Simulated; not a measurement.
A geometry from early in the relaxation of the (111)A surface of 3C silicon carbide, from a spin-polarised start, Si-terminated, 2x2 cell from a buckled start (bottom of the slab: 4 H on 4 bottom sites).

Host crystal: 3C silicon carbide, with a band gap (PBE, scalar-relativistic without spin-orbit coupling).

```
CELL_PARAMETERS angstrom
      6.19426     0.00000     0.00000
     -3.09713     5.36438     0.00000
      0.00000     0.00000    26.00000
ATOMIC_POSITIONS crystal
  C  0.00000 0.00000 0.35887
  C  0.50000 0.00000 0.35887
  C  0.00000 0.50000 0.35887
  C  0.50000 0.50000 0.35887
  Si 0.33333 0.16667 0.38319
  Si 0.83333 0.16667 0.38319
  Si 0.33333 0.66667 0.38319
  Si 0.83333 0.66667 0.38319
  C  0.33331 0.16672 0.45607
  C  0.83351 0.16675 0.45607
  C  0.33335 0.66663 0.45608
  C  0.83341 0.66682 0.45609
  Si 0.16676 0.33337 0.48045
  Si 0.66670 0.33335 0.48030
  Si 0.16680 0.83342 0.48036
  Si 0.66668 0.83345 0.48039
  C  0.16718 0.33356 0.55347
  C  0.66668 0.33382 0.55326
  C  0.16668 0.83351 0.55333
  C  0.66673 0.83337 0.55335
  Si 0.99981 0.99979 0.57770
  Si 0.50029 0.00053 0.57730
  Si 0.99975 0.50017 0.57752
  Si 0.50080 0.50056 0.57794
  C  0.00053 0.00140 0.65048
  C  0.49960 0.99990 0.65062
  C  0.00044 0.49933 0.65051
  C  0.49785 0.49843 0.65087
  Si 0.33203 0.16695 0.67446
  Si 0.83431 0.16684 0.67427
  Si 0.33255 0.66998 0.66953
  Si 0.83727 0.66939 0.67986
  H  0.99999 0.99995 0.31612
  H  0.49999 0.99998 0.31612
  H  0.99998 0.50003 0.31612
  H  0.50004 0.50001 0.31612
```

Slab: 36 atoms, 9.6 Å thick at the start with caps and adatoms (thin: gaps and levels are the slab's own); k 5x5x1, smearing 0.025 eV, dipole-corrected; one frame; symmetry of the start imposed; spin-polarised from one start with parallel moments (other orders not tried), no spin-orbit, no U.

Task: Which of the free atoms feel forces over three tenths of the largest in PBE, and what are they? Held atoms (counted from 1): 1, 2, 3, 4, 5, 6, 7, 8.

Result: 

| atom | Fx (eV/Å) | Fy | Fz |
|---|---|---|---|
| Si32 | -0.29 | -0.22 | -1.54 |
| Si31 | 0.36 | -0.52 | 1.10 |
| C28 | 0.68 | 0.40 | 0.35 |
| C27 | -0.75 | 0.11 | 0.22 |
| C26 | -0.01 | 0.68 | -0.33 |
| C25 | 0.03 | -0.46 | 0.56 |
